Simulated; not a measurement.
wurtzite GaAs, (0001) cell, strained to GaP +1.0% (GaAs held in this type, which need not be the stable form; held in plane at the lattice of GaP strained by +1 %): strain -3.19 and -3.19 % in plane, +1.18 % along the normal after relaxing.

```yaml
crystal:
  lattice:
    - [3.92041, 0.00000, 0.00000]
    - [-1.96021, 3.39518, 0.00000]
    - [0.00000, 0.00000, 6.75284]
  atoms:
    - { symbol: Ga, position: [0.33333, 0.66667, 0.00402] }
    - { symbol: As, position: [0.33333, 0.66667, 0.37198] }
    - { symbol: Ga, position: [0.66667, 0.33333, 0.50402] }
    - { symbol: As, position: [0.66667, 0.33333, 0.87198] }
```

Values marked by level come from PBE (plane waves to 420 eV, PAW); HSE06 (plane waves to 420 eV, PAW); HSE06 with spin-orbit coupling (plane waves to 420 eV, PAW). Geometries and values that name no level are of the first. Values not marked SOC have no spin–orbit coupling; PBE gaps are too small against experiment. Its k-point mesh 6×6×3, Fermi–Dirac width 0.01 eV. HSE06 ran on meshes of its own (6×6×3); its edges and gaps are taken over the mesh and over extra points off it, mostly where PBE has its edges.

All levels ran on one geometry.

```json
[
 {"level": "HSE06", "mesh": "6×6×3", "gap (eV)": "1.16", "valence edge over the mean potential (eV)": "1.80", "conduction edge (eV)": "2.96"},
 {"level": "HSE06+SOC", "mesh": "6×6×3", "gap (eV)": "1.03", "valence edge over the mean potential (eV)": "1.92", "conduction edge (eV)": "2.96"}
]
```
